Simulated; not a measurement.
BAs: biaxial strain −1.50 %, plane normal [001], relaxed out of plane

The parent structure is BAs in the zinc blende structure (space group F-43m, No. 216; a = 4.809 Å). Axes: x, y, z lie along the cube axes.

The change: biaxial strain −1.50 %, plane normal [001], relaxed out of plane (Cartesian); in-plane vectors clamped, the third vector and the atoms free.

Level of theory: PBE, spin-orbit coupling left out. Γ-centred 12×12×12 mesh, Fermi–Dirac width 0.05 eV.

```tsv
quantity	base	changed	shift
volume per atom	13.90 Å³	13.59 Å³	-0.318 Å³
space group	F-43m (No. 216)	I-4m2 (No. 119)	–
shortest interatomic distance	2.082 Å	2.067 Å	-0.0158 Å
energy relative to the base (free energy F)	0 meV/atom	+6.1 meV/atom	+6.1 meV/atom
pressure (mean of the normal stresses, compression positive)	0.00 GPa	3.19 GPa	+3.183 GPa
band gap	1.21 eV	1.02 eV	-0.19 eV
gap character	–	indirect, Γ → Γ–X (82 % along)	–
smallest direct gap	3.26 eV	3.17 eV	-0.09 eV
electron mass	1.1 mₑ along k, 0.22 mₑ across (off the special points)	1.0 mₑ along k, 0.22 mₑ across (off the special points)	–
valence-band top at Γ (three highest levels, from the VBM)	0.00, 0.00, 0.00 eV	0.00, 0.00, -0.22 eV	–
valley order (the lowest conduction-band minima on the path, energy above the VBM, named in the base's zone)	a point along ⟨100⟩, about 1.1 Å⁻¹ from Γ 1.21 eV; L along ⟨111⟩ 2.57 eV	a point along [010], about 1.1 Å⁻¹ from Γ 1.02 eV; a point along [001], about 1.1 Å⁻¹ from Γ 1.31 eV	–
out-of-plane strain	–	+0.71 %	–
ratio −ε⊥/ε∥	–	0.48	–
mean in-plane stress (compression positive)	–	+4.8 GPa	–
```

Final structure (turned so that z lies along the plane normal):

```xyz
2
Lattice="3.3497 0.0000 0.0000 0.0000 3.3497 0.0000 1.6748 -1.6748 2.4218" Properties=species:S:1:pos:R:3 pbc="T T T"
B      0.0000     0.0000     0.0000
As     3.3497     1.6748     1.2109
```

Effective masses come from finite differences of ±0.01 Å⁻¹. Along k means along the line from Γ to the band edge. Whether these cells are dynamically stable was not tested. Labels are those of the standard path for the cell's own space group.
